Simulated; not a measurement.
# LiTaO3 with two functionals, pressure 5 GPa

Consider LiTaO3 (space group R3c, No. 161; a = 5.1910 Å, c = 13.9143 Å (hexagonal axes)).

(Cell as relaxed with PBE.)

Levels (PAW, earlier PAW set): PBE (420 eV, no spin-orbit coupling); r2SCAN (500 eV, no spin-orbit coupling).

Each level relaxes its own structure.

```csv
base,PBE,r2SCAN
volume per atom,10.82 Å³,10.50 Å³
lattice parameter a,5.191 Å,5.136 Å
```

Perturbation: cell and atoms relaxed at a pressure of 5 GPa.

| quantity | PBE | r2SCAN |
|---|---|---|
| shortest interatomic distance | 1.919 Å | [?] |
| c/a ratio | 2.693 | [?] |

Task: Given the PBE results, estimate those of r2SCAN.

Result: 
- shortest interatomic distance, r2SCAN: 1.906 Å
- c/a ratio, r2SCAN: 2.699

PBE's shortest interatomic distance lies 0.0124 Å above r2SCAN's (0.6 %); PBE's c/a ratio lies 0.006 below r2SCAN's. Neither level is exact; r2SCAN is the comparison here, not a measurement.

Load acts through the strain it causes; cell and atoms are relaxed under it. No phonon test of stability was made. No other phases were tried under pressure.
